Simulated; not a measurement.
The work function (top / bottom face where they differ) in a series of structures.

Cell A: a slab of LaC (rock salt, Fm-3m) cut along (100), 8 atoms, oblique cell of 3.84 × 5.43 Å (14.8 Å²), symmetry P4/nmm, 8.3 Å thick under 16 Å of vacuum, in-plane vectors held at the crystal's; planes from bottom to top: LaC × 4; all atoms within 0.5 Å of the crystal's sites, so no reconstruction; the host is a structure built by hand that this text hasn't matched to a measured one; spin state with PBE: run without spin, k-point mesh 11×8×1.
```yaml
crystal:
  lattice:
    - [3.84232, 0.00000, 0.00000]
    - [-3.84232, 3.84232, 0.00000]
    - [0.00000, 0.00000, 24.15080]
  atoms:
    - { symbol: C, position: [0.00000, 0.00000, 0.33786] }
    - { symbol: C, position: [0.00000, 0.50000, 0.43475] }
    - { symbol: C, position: [0.00000, 0.00000, 0.56525] }
    - { symbol: C, position: [0.00000, 0.50000, 0.66214] }
    - { symbol: La, position: [0.00000, 0.00000, 0.44290] }
    - { symbol: La, position: [0.00000, 0.50000, 0.32767] }
    - { symbol: La, position: [0.00000, 0.00000, 0.67233] }
    - { symbol: La, position: [0.00000, 0.50000, 0.55710] }
```

Cell B: a slab of LaC (rock salt, Fm-3m) cut along (100), 9 atoms, oblique cell of 3.84 × 5.43 Å (14.8 Å²), symmetry P4mm, 9.9 Å thick under 16 Å of vacuum, in-plane vectors held at the crystal's; planes from bottom to top: LaC × 3 | C | La | O; added, foreign or displaced atoms, above the top plane: O bound to 1 La at 1.87 Å, a full layer kept atop La by the cell's symmetry; the host is a structure built by hand that this text hasn't matched to a measured one; spin state with PBE: run without spin, k-point mesh 11×8×1.
```xyz
9
Lattice="3.8423 0.0000 0.0000 -3.8423 3.8423 0.0000 0.0000 0.0000 25.9725" Properties=species:S:1:pos:R:3 pbc="T T T"
C      0.0000     0.0000     8.3770
C     -1.9212     1.9212    10.7385
C      0.0000     0.0000    13.1874
C     -1.9212     1.9212    15.5730
La     0.0000     0.0000    10.8326
La    -1.9212     1.9212     8.1726
La     0.0000     0.0000    16.2261
La    -1.9212     1.9212    13.3675
O      0.0000     0.0000    18.1010
```

Plane-wave PAW calculations with the program, its default PAW set, cutoff 420 eV, 500 eV for r2SCAN. The structures are at rest with PBE, within the held lattices; other levels are single points on them. Neutral cells; Fermi-Dirac smearing of at most 0.05 eV in the solids, energies taken to zero width. The lattices are those relaxed with PBE, so at other levels the solids can be strained, which adds to the spread. Cells are local rest points, mostly with their start's symmetry. Spin-orbit coupling is left out. No correction for cell size. A dispersion term ran beside these levels; it doesn't touch the electrons. Vacuum level less Fermi level; the slabs are metallic.

Give the work function (top / bottom face where they differ) (eV) at the level r2SCAN, cell by cell.


```tsv
cell	r2SCAN
A	3.15
B	9.01 / 2.61
```

With r2SCAN the top face's value of B exceeds that of A by 5.86 eV.

And at the other levels?


```
cell          PBE
----  -----------
A            3.08
B     8.69 / 2.61
```

With PBE the top face's value of B exceeds that of A by 5.61 eV. The bottom face of B is bare LaC (100), as in A. That its value still differs from A's is an effect of the thin slab, four LaC layers, through which the oxygen on top is felt; in a thick slab the two would agree.
